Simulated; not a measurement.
An input (Kohn–Sham DFT with the PBE-D3(BJ) functional, run with PAW and 420 eV plane waves, spin-orbit coupling left out):

Input:
```yaml
crystal:
  lattice:
    - [0, 3.137727368, 3.137727368]
    - [3.137727368, 0, 3.137727368]
    - [3.137727368, 3.137727368, 0]
  atoms:
    - { symbol: Cd, position: [0.5, 0.5, 0.5] }
    - { symbol: Te, position: [0, 0, 0] }
basis: { ecutwfc: 420, ecutrho_ratio: 4, xc_grid: 2, fft_grid_basis: typed }
kpoints: { mp_grid: { grid: [17, 17, 17] } }
hamiltonian:
  xc: pbe
  dispersion: d3bj
  pseudopotentials: { kind: paw }
scf: { occupations: { method: fermi_dirac, width: 0.1 }, convergence: { dr2_threshold: 0.0000000002 } }
relax: { f_tol: 0.005, max_steps: 50 }
output: { forces: true, stress: true }
checkpoint: { write: state.ck, write_every: 1000 }
```

Problem. Which symmetry and how many k-points will the program report, and about how many plane waves at Γ?

Solution. Space group Fm-3m (ITA 225) with 48 operations, k-points 165 of 4913, and 1243 plane waves at Γ.

Problem. And the final pressure?

Solution. -4.92 GPa (compression positive).

The cells carry an imposed strain or load. Stability against distortions was not tested. The final runs are not spin-polarised. The cell was made from CdTe in the rock salt structure (space group Fm-3m, No. 225; a model cell) by this change: isotropic strain +4.18 %. This is not the structure that CdTe has at room temperature and ambient pressure.
